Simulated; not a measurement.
The parent structure is ZrN in the rock salt structure (space group Fm-3m, No. 225; relaxed with 0.1 eV smearing).

```
ZrN
1.0
    0.00000     2.29340     2.29340
    2.29340     0.00000     2.29340
    2.29340     2.29340     0.00000
N Zr
1 1
Direct
  0.00000   0.00000   0.00000
  0.50000   0.50000   0.50000
```

Cartesian axes are those of the cell as printed.

Method: plane-wave PAW DFT at the r2SCAN level (unnamed code 500 eV), no SOC, earlier PAW set.

For the base:

The shortest interatomic distance is 2.293 Å.

It is then changed as follows: a pure shear with ε_yz = ε_zy = -0.0089, atoms relaxed at fixed cell.

Question: How does this affect the stress, energy relative to the base and shortest interatomic distance?

Answer: The stress (xx, yy, zz, yz, xz, xy; compression positive) amounts to (0.0, 0.0, 0.0, 2.3, 0.0, 0.0) GPa; the energy goes up by 1.5 meV/atom; the shortest interatomic distance stays 2.293 Å.

The cells carry an imposed strain or load. Whether these cells are dynamically stable was not tested. The final runs are not spin-polarised. An odd electron count without spin: ZrN.
